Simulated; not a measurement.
Model: beta-cristobalite SiO2(111) with single silanols, 2x2 cell, lowest Si atoms H-capped and held; cell 10.3 x 10.3 Å at 60°; in-plane lattice constant set by hand; about 7 Å thick over the host's atoms, 24 atoms held. All values below come from PBE-D3(BJ) (plane waves to 420 eV, PAW). Sampling: 1x1x1 k points. The slab states were run without spin polarisation. Results hold for this slab, coverage and mesh. Barriers come from a climbing-image nudged elastic band between relaxed ends, or a saddle search from its top (force threshold 0.05 eV/Å), without zero-point or thermal terms. The saddle order is not shown. The ends were relaxed from one prepared geometry each.

Structure at the top of the path for: HF replaces an OH group, which becomes water, the proton passing through a water molecule, starting from H2O placed on the surface.

```yaml
crystal:
  lattice:
    - [10.32376, 0.00000, 0.00000]
    - [5.16188, 8.94064, 0.00000]
    - [0.00000, 0.00000, 25.00000]
  atoms:
    - { symbol: Si, position: [0.99094, 0.99184, 0.30699] }
    - { symbol: Si, position: [0.14724, 0.17027, 0.26489] }
    - { symbol: Si, position: [0.16667, 0.16667, 0.13983] }
    - { symbol: Si, position: [0.33333, 0.33333, 0.09768] }
    - { symbol: Si, position: [0.94942, 0.50422, 0.30527] }
    - { symbol: Si, position: [0.12707, 0.65942, 0.26434] }
    - { symbol: Si, position: [0.16667, 0.66667, 0.13983] }
    - { symbol: Si, position: [0.33333, 0.83333, 0.09768] }
    - { symbol: Si, position: [0.47936, 0.00550, 0.30585] }
    - { symbol: Si, position: [0.65033, 0.17288, 0.26687] }
    - { symbol: Si, position: [0.66667, 0.16667, 0.13983] }
    - { symbol: Si, position: [0.83333, 0.33333, 0.09768] }
    - { symbol: Si, position: [0.44858, 0.51734, 0.30909] }
    - { symbol: Si, position: [0.62086, 0.67315, 0.26359] }
    - { symbol: Si, position: [0.66667, 0.66667, 0.13983] }
    - { symbol: Si, position: [0.83333, 0.83333, 0.09768] }
    - { symbol: O, position: [0.06283, 0.83813, 0.27161] }
    - { symbol: O, position: [0.08903, 0.07344, 0.29731] }
    - { symbol: O, position: [0.81835, 0.11197, 0.29124] }
    - { symbol: O, position: [0.03171, 0.34944, 0.27075] }
    - { symbol: O, position: [0.16170, 0.12637, 0.20210] }
    - { symbol: O, position: [0.31021, 0.13028, 0.28816] }
    - { symbol: O, position: [0.27637, 0.23632, 0.13227] }
    - { symbol: O, position: [0.22396, 0.01312, 0.10558] }
    - { symbol: O, position: [0.00061, 0.28947, 0.11840] }
    - { symbol: O, position: [0.50041, 0.28957, 0.11868] }
    - { symbol: O, position: [0.22331, 0.51329, 0.10537] }
    - { symbol: O, position: [0.99831, 0.62104, 0.28207] }
    - { symbol: O, position: [0.76760, 0.58256, 0.30198] }
    - { symbol: O, position: [0.27943, 0.54785, 0.29764] }
    - { symbol: O, position: [0.16719, 0.62163, 0.20170] }
    - { symbol: O, position: [0.99940, 0.78967, 0.11987] }
    - { symbol: O, position: [0.27579, 0.73624, 0.13136] }
    - { symbol: O, position: [0.49957, 0.78956, 0.11969] }
    - { symbol: O, position: [0.58206, 0.08239, 0.29824] }
    - { symbol: O, position: [0.54703, 0.85344, 0.26959] }
    - { symbol: O, position: [0.55074, 0.35149, 0.27803] }
    - { symbol: O, position: [0.66111, 0.13422, 0.20333] }
    - { symbol: O, position: [0.72381, 0.01321, 0.10547] }
    - { symbol: O, position: [0.77637, 0.23631, 0.13225] }
    - { symbol: O, position: [0.72345, 0.51319, 0.10552] }
    - { symbol: O, position: [0.49762, 0.62597, 0.27915] }
    - { symbol: O, position: [0.67119, 0.62495, 0.20233] }
    - { symbol: O, position: [0.77581, 0.73625, 0.13144] }
    - { symbol: H, position: [0.33661, 0.29945, 0.04015] }
    - { symbol: H, position: [0.33867, 0.80026, 0.04000] }
    - { symbol: H, position: [0.83601, 0.29983, 0.04014] }
    - { symbol: H, position: [0.83897, 0.79991, 0.04003] }
    - { symbol: O, position: [0.99495, 0.95138, 0.37060] }
    - { symbol: H, position: [0.09255, 0.86954, 0.38120] }
    - { symbol: O, position: [0.55242, 0.44426, 0.36891] }
    - { symbol: H, position: [0.64537, 0.35193, 0.36135] }
    - { symbol: O, position: [0.98607, 0.47129, 0.36936] }
    - { symbol: H, position: [0.09102, 0.41595, 0.37876] }
    - { symbol: O, position: [0.47412, 0.96726, 0.36915] }
    - { symbol: H, position: [0.53935, 0.86499, 0.38072] }
    - { symbol: O, position: [0.53977, 0.65639, 0.41365] }
    - { symbol: H, position: [0.56677, 0.53319, 0.39504] }
    - { symbol: H, position: [0.52440, 0.66061, 0.45206] }
    - { symbol: F, position: [0.33516, 0.69003, 0.36141] }
    - { symbol: H, position: [0.43222, 0.69909, 0.39384] }
```

Forward barrier: 1.22 eV
Backward barrier: 1.43 eV
Path length: 13.54 Å
Band iterations: 36
Movable images: 7
Barrier without the D3 term at these geometries: 1.30 eV
Cost of this run: about 2.5 core-hours (a rough figure)

The cristobalite slab is an idealised model of a hydroxylated silica surface, not a relaxed bulk phase. This adsorbed start lies 0.15 eV over the lowest one found with the same atoms.
